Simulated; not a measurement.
**What P = 7 GPa does to PbS**

The reference is PbS (space group P6_3/mmc, No. 194; a = 4.951 Å, c = 5.916 Å).

The change: cell and atoms relaxed at P = 7 GPa.

Method: PBEsol, no spin-orbit coupling. k-mesh 8×8×6 (Γ-centred); smearing 0.05 eV (Fermi–Dirac).

The volume per atom drops by 3.51 Å³ to 27.88 Å³ and the density grows by 0.80 g/cm³, from 6.33 g/cm³ to 7.13 g/cm³. The lattice parameter a decreases by 0.201 Å to 4.750 Å and the c/a ratio goes up by 0.007 (1.195 → 1.202). The shortest interatomic distance shrinks by 0.116 Å to 2.742 Å and the enthalpy H = E + PV relative to the base's energy comes out as +1.29 eV/atom. The band gap shrinks by 0.25 eV to 1.04 eV and the gap character stays direct at H. The width of the top valence band rises by 0.61 eV, from 2.02 eV to 2.63 eV.

Spin-orbit coupling is missing from the scalar runs, and it is large for Pb. Each relaxation kept the symmetry of its starting cell; stability was not tested. The base started in P6_3mc and relaxed to P6_3/mmc at this level. This is not the ambient-pressure structure of PbS.
